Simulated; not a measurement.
We consider BeF₂ (P3₁21, No. 152), described by HSE06 (plane waves, PAW).

Numerical settings: plane-wave cutoff 500 eV, 6×6×4 k mesh (along the axes of the cell as run), gaussian smearing 0.02 eV, scalar-relativistic PAW data made under PBE.

Cell (relaxed with r²SCAN):

```
CELL_PARAMETERS angstrom
      4.67985     0.00000     0.00000
     -2.33993     4.05287     0.00000
      0.00000     0.00000     5.13849
ATOMIC_POSITIONS crystal
  Be 0.46306 0.00000 0.33333
  Be 0.00000 0.46306 0.66667
  Be 0.53694 0.53694 0.00000
  F  0.41260 0.27872 0.22264
  F  0.72128 0.13388 0.55597
  F  0.86612 0.58740 0.88930
  F  0.27872 0.41260 0.77736
  F  0.13388 0.72128 0.44403
  F  0.58740 0.86612 0.11070
```

Problem. Estimate the band gap that the calculation returns.

Solution. 
- band gap: 10.91 eV (on the SCF k mesh)

Note: cell and atoms aren't relaxed at this level (largest force component 0.05 eV/Å, pressure 0.6 GPa).
